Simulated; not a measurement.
**OsSi: carrier doping**

Consider OsSi (space group P2_13, No. 198).

```xyz
8
Lattice="4.7428 0.0000 0.0000 0.0000 4.7428 0.0000 0.0000 0.0000 4.7428" Properties=species:S:1:pos:R:3 pbc="T T T"
Si     0.7747     1.5967     3.1461
Si     1.5967     3.1461     0.7747
Si     3.1461     0.7747     1.5967
Si     3.9681     3.9681     3.9681
Os     4.1457     2.9685     1.7743
Os     2.9685     1.7743     4.1457
Os     1.7743     4.1457     2.9685
Os     0.5971     0.5971     0.5971
```

Carriers are added at fixed cell with a uniform background, and the atoms are relaxed anew at each doping, so the gaps include the atoms' response; all runs are without spin polarisation; the Fermi–Dirac width is that of 300 K.

Level of theory: PBEsol (PAW; 420 eV plane waves; no spin-orbit coupling).

Notes on the quantities. Fermi level from band edge: Fermi level relative to the doped band's edge (positive inside the band; to 0.05 eV).

```tsv
change	gap between the host's bands	Fermi level from band edge
undoped	0.50 eV	–
electrons 2.0×10^21 cm⁻³	0.52 eV	+0.05 eV
electrons 3.0×10^21 cm⁻³	0.53 eV	+0.05 eV
electrons 7.0×10^21 cm⁻³	0.57 eV	+0.15 eV
electrons 2.0×10^22 cm⁻³	0.08 eV	+0.30 eV
holes 2.0×10^21 cm⁻³	0.49 eV	+0.10 eV
holes 3.0×10^21 cm⁻³	0.48 eV	+0.15 eV
holes 7.0×10^21 cm⁻³	0.46 eV	+0.25 eV
holes 2.0×10^22 cm⁻³	0.39 eV	+0.60 eV
```

Carriers are added with a uniform compensating background; total energy and stress of such cells depend on the potential's zero and are not compared; many-body gap narrowing is missing at this level. With Os present, leaving out spin-orbit coupling can change the band edges. Stability against distortions was not tested.
